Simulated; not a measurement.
Starting geometry of a relaxation of a model of amorphous germanium (Ge48), as a machine-learned potential (CHGNet) and a short ab initio anneal left it, thermal displacements included (the thermostat lags, so the frame can be far hotter than the set 300 K). It is a model cell: composition and starting density were chosen by hand, and all elements were melted together.

```
CELL_PARAMETERS angstrom
     10.37615     0.00000     0.00000
      0.00000    10.37615     0.00000
      0.00000     0.00000    10.37615
ATOMIC_POSITIONS crystal
  Ge 0.06773 0.11632 0.41185
  Ge 0.09591 0.33553 0.47433
  Ge 0.77749 0.09016 0.47430
  Ge 0.24207 0.62014 0.88611
  Ge 0.62424 0.30800 0.84249
  Ge 0.28308 0.50872 0.60053
  Ge 0.99694 0.83497 0.12586
  Ge 0.80070 0.27147 0.06550
  Ge 0.42703 0.67782 0.23555
  Ge 0.75372 0.31771 0.33659
  Ge 0.06885 0.56929 0.13476
  Ge 0.31238 0.01003 0.87578
  Ge 0.97169 0.30734 0.21976
  Ge 0.82210 0.62359 0.15074
  Ge 0.95788 0.33414 0.69803
  Ge 0.05369 0.47741 0.90820
  Ge 0.11230 0.88901 0.49928
  Ge 0.30101 0.76972 0.70777
  Ge 0.50198 0.35415 0.35062
  Ge 0.90596 0.81449 0.35353
  Ge 0.84078 0.04857 0.94937
  Ge 0.93947 0.56868 0.39631
  Ge 0.60064 0.66133 0.75110
  Ge 0.39194 0.77736 0.46591
  Ge 0.24154 0.22363 0.95778
  Ge 0.51466 0.92500 0.02473
  Ge 0.78351 0.80080 0.58940
  Ge 0.42552 0.43332 0.11516
  Ge 0.53550 0.10840 0.73125
  Ge 0.16784 0.99610 0.20902
  Ge 0.40029 0.18859 0.53928
  Ge 0.26057 0.80217 0.05311
  Ge 0.02524 0.70523 0.75805
  Ge 0.18486 0.72690 0.31989
  Ge 0.66981 0.66211 0.38139
  Ge 0.55625 0.18261 0.07610
  Ge 0.07761 0.91194 0.90137
  Ge 0.81994 0.14588 0.71445
  Ge 0.27539 0.26373 0.27603
  Ge 0.59314 0.92158 0.42676
  Ge 0.53083 0.41704 0.58640
  Ge 0.40185 0.93438 0.25764
  Ge 0.75530 0.53006 0.59332
  Ge 0.68762 0.92506 0.81373
  Ge 0.59152 0.63156 0.02581
  Ge 0.20584 0.24024 0.69073
  Ge 0.79638 0.47048 0.92321
  Ge 0.40038 0.42783 0.82509
```

These are PBE, scalar-relativistic without spin-orbit coupling (plane waves to 420 eV, PAW) values and carry that method's errors. Sampling: one k-point at (1/4, 1/4, 1/4); Fermi-Dirac width 0.05 eV; no spin polarisation. The cell is held.

Bonds are counted up to Ge-Ge 2.85 Å.

**Question.** What does the relaxation do?

**Answer.** The energy falls by 161 meV/atom in 32 steps, and the largest force component goes from 1.81 to 0.025 eV/Å. The run converged. Stress components of up to 0.5 GPa stay. Mean coordination at one set of cut-offs (metal atoms count anions alone where O, N, F or Cl are present): Ge 3.42 to 4.17. A later run seeded with moments lost them.

**Question.** How do the atoms move (Å, apart from the cell's own change and a common shift)?

**Answer.** 
```tsv
atom	dx	dy	dz
Ge43	-1.35	1.17	0.13
Ge34	-0.84	-1.12	-1.01
Ge25	0.40	-0.68	1.37
Ge48	-0.15	-0.11	1.42
Ge11	-0.66	-0.99	-0.74
Ge36	-0.13	0.43	-1.32
Ge3	1.32	0.24	-0.10
Ge19	1.18	0.47	-0.18
Ge1	0.79	-0.53	0.81
Ge13	0.85	-0.62	-0.65
Ge5	0.20	-0.12	-1.21
Ge18	0.51	1.09	0.13
Ge23	-0.58	0.80	0.69
Ge16	-0.77	0.39	-0.80
Ge2	0.31	1.06	0.30
Ge40	0.30	-1.07	-0.04
Ge46	0.60	0.11	0.90
Ge26	-0.69	0.60	-0.44
Ge28	-0.20	-0.28	0.96
Ge10	0.89	-0.30	-0.37
Ge35	0.47	-0.43	-0.79
Ge20	-0.29	0.66	0.69
Ge9	-0.81	-0.44	0.31
Ge12	-0.92	0.16	-0.05
Ge15	0.92	-0.05	0.02
Ge39	-0.44	0.34	0.65
Ge17	-0.11	-0.65	0.45
Ge37	-0.55	-0.01	0.55
Ge14	0.00	0.30	-0.67
Ge47	-0.54	-0.04	-0.49
Ge7	0.00	0.04	0.71
Ge27	0.37	-0.14	0.59
Ge42	0.33	-0.57	-0.24
Ge4	0.29	0.30	-0.53
Ge30	0.36	-0.15	0.51
Ge24	-0.58	-0.18	0.19
Ge38	0.36	0.39	-0.25
Ge22	-0.11	-0.55	-0.18
Ge6	0.34	0.45	0.10
Ge29	-0.21	-0.36	-0.38
Ge31	-0.50	0.17	0.05
Ge21	0.04	0.28	-0.40
Ge45	-0.13	-0.41	-0.19
Ge33	0.09	0.42	0.16
Ge8	-0.31	0.02	-0.22
Ge41	-0.12	0.02	-0.30
Ge44	0.04	0.10	-0.27
Ge32	0.00	-0.23	0.15
```
